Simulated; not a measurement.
Input for Y-slab alone, frozen as in the stack:

Input:
```yaml
crystal:
  lattice:
    - [3.591342014, 0.0, 0.0]
    - [-1.795671007, 3.110193418, 0.0]
    - [0.0, 0.0, 33.97]
  atoms:
    - { symbol: Y, position: [0.333333333, 0.666666667, 0.474603505] }
    - { symbol: Y, position: [0.0, 0.0, 0.558513951] }
    - { symbol: Y, position: [0.333333333, 0.666666667, 0.642414699] }
    - { symbol: Y, position: [0.0, 0.0, 0.723686647] }
  symmetry: { detect: true }
basis:
  ecutwfc: 420
  ecutrho_ratio: 4
  xc_grid: 2
kpoints:
  mp_grid: { grid: [15, 15, 1] }
hamiltonian:
  xc: pbe
  dispersion: d3bj
  pseudopotentials: { kind: paw }
scf:
  n_extra_bands: 15
  occupations: { method: fermi_dirac, width: 0.05 }
output:
  forces: true
  eigenvalues: true
efield:
  axis: 3
  dipole_correction: true
```

Method: PBE+D3(BJ) (plane waves to 420 eV, PAW). No spin–orbit coupling. Its k-point mesh 15×15×1, Fermi–Dirac width 0.05 eV. A dipole correction is on.

Task: Write the closing report of this run, without the band table and long remarks, to eight decimals at most.

Result: 
```
SCF converged after 9 iterations
Free energy (F): -15394.337048 eV
Harris-Foulkes:  -15394.337048 eV  (|F-HF|=4.78e-10)
Internal energy: -15394.252334 eV  (E = F + TS)
E sigma→0 (E₀):  -15394.294691 eV
Entropy (-TS):   -0.084714 eV (-21.179 meV/atom)
Fermi energy:    1.162418 eV
Dipole field:    D = 0.000364 V/Å  (p = 0.000764 e·Å, saw-weighted, corrected)
Work function:   Φ+ = 3.2965 eV   Φ− = 3.3089 eV
Levels:          The Fermi level and band energies are counted from a zero that moves with the ramp; work functions are not
--- Per-component energies (eV) ---
  E_band       = -849.310050
  E_kinetic    = 1217.962431
  E_local      = -42812.526685  (includes V_loc(G=0)·N_el)
  E_nonlocal   = 201.257892
  E_hartree    = 20774.942730
  E_xc         = -690.586428
  E_vxc        = -792.601641  (∫ρ·V_xc dr)
  E_paw        = -11301.575317  (= ΣΔE_a)
  E_vpaw       = -213.295676  (= ΣTr[D̂ρ^β])
  E_aug_tail   = 0.000013  (compensation charges beyond the density's cutoff)
  E_efield     = 0.000000  (sawtooth field / dipole correction)
  E_vefield    = -0.000359  (∫n·V_field dr)
  E_ewald      = 17217.334625
  E_disp       = -1.061595  (pairwise vdW)
  E_smearing   = -0.084714  (= −TS)
  E_closure    = 0.000000  (closes the sum)
  Σ components = -15394.337048   (vs F -15394.337048, Δ=0.00e0)
--- Forces (eV/Å), atoms counted from 1 ---
  atom   1  Y      0.00000000     0.00000000     0.15446946
  atom   2  Y      0.00000000    0.00000000    -0.15583522
  atom   3  Y      0.00000000     0.00000000    -0.01785400
  atom   4  Y      0.00000000    0.00000000     0.01920599
  max |Σ_I F_I| component: 1.38e-5 eV/Å
```

Cost: about 28 core-seconds (a rough figure).
